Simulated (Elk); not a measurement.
Short convergence ladders for In (I4/mmm, 1 atom in the cell)

```
In
1.0
   -1.62987     1.62987     2.48243
    1.62987    -1.62987     2.48243
    1.62987     1.62987    -2.48243
In
1
Direct
  0.00000   0.00000   0.00000
```

Base method: PBE, all-electron FP-LAPW, Elk's shipped species files, APW+lo basis with extra local orbitals (Elk).

Base settings: xctype = 20; rgkmax = 7.5; swidth = 0.00367493 Ha; ngridk = 7 7 7; gmaxvr = 14 1/bohr; nxlo = 2; lorbcnd = true; lmaxi = 3; maxscl = 100.

**Shifted k-point meshes**

In this ladder: vkloff = 0.5 0.5 0.5.

Only quantities that move along the ladder and can be compared are tabulated.

```tsv
ngridk	free energy less the last step's (meV/atom)
2 2 2	1329.88
4 4 4	-33.03
6 6 6	16.92
8 8 8	11.53
10 10 10	5.85
12 12 12	0.78
15 15 15	0.02
17 17 17	0.38
20 20 20	0.00
```

Coarsest ngridk that holds the free energy within 1 meV/atom of the last step, with all finer ones: 12 12 12; the step before is off by 5.9 meV/atom.

**The k-point mesh at a smearing width of 0.3 eV**

In this ladder: swidth = 0.0110248 Ha.

Only quantities that move along the ladder and can be compared are tabulated.

```tsv
ngridk	free energy less the last step's (meV/atom)
5 5 5	13.28
6 6 6	-26.70
7 7 7	0.45
9 9 9	3.94
11 11 11	-0.45
13 13 13	0.02
15 15 15	-0.21
19 19 19	0.00
```

Coarsest ngridk that holds the free energy within 1 meV/atom of the last step, with all finer ones: 11 11 11; the step before is off by 3.9 meV/atom.

**The width of Methfessel-Paxton smearing**

In this ladder: ngridk = 12 12 12; stype = 1.

Narrow widths need finer meshes than wide ones, so the last steps can hold mesh noise.

Only quantities that move along the ladder and can be compared are tabulated; pressure is left out, as mesh noise rules it at narrow widths, and the force on the single atom is zero by symmetry.

```tsv
swidth	total energy (no entropy term) less the last step's (meV/atom)
0.0367493 Ha	1.66
0.0183747 Ha	0.92
0.0110248 Ha	-0.28
0.00734986 Ha	-0.86
0.00367493 Ha	-0.11
0.00183747 Ha	0.00
```

Most of these differences are about as small as the error a 12 12 12 mesh can leave (0.78 meV/atom on the shifted meshes above, at swidth = 0.00367493 Ha), so the rows don't settle which width is converged.

On the base run: the starting cell has typed, rounded lattice constants, without a prior relaxation at this level. Its lattice was rescaled by up to half a per cent. Values depend on the basis (sphere radii, cutoffs, local orbitals), which need not be converged.

Left out of this page: 2 runs of the series outside the window shown, repeating another row's setting, or not comparable.
